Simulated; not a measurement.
# Response to strain in V2N

Start from V2N (space group P-31m, No. 162; a = 4.8501 Å, c = 4.4903 Å; a cell from a computed database, its experimental status unchecked). Axes: x lies along a and z along c of the hexagonal cell.

Strains are applied to the cell and any free atomic positions relax; under stress the whole cell relaxes.

Computed with DFT with PBEsol, PAW potentials and a 420 eV plane-wave cutoff, without spin-orbit coupling.

Notes on the quantities. energy relative to the base: free energy F.

| variant | volume per atom | energy relative to the base |
|---|---|---|
| base | 10.16 Å³ | 0 meV/atom |
| uniaxial strain ε_zz = +1.97 % | 10.36 Å³ | +5.7 meV/atom |
| tensor shear ε_xz = −1.19 % | 10.16 Å³ | +3.0 meV/atom |
| uniaxial stress, 0.5 GPa compression along x | 10.16 Å³ | 0.0 meV/atom |

Without a gap, meshes like the base's 11×11×10 leave anisotropic stresses uncertain by several tenths of a GPa, and small strain energies with them. Stability under load was not tested beyond the relaxation. Starting moments died away, wholly or in part, for the base; another magnetic solution may exist. All final runs are without spin polarisation. An odd electron count without spin: V2N.
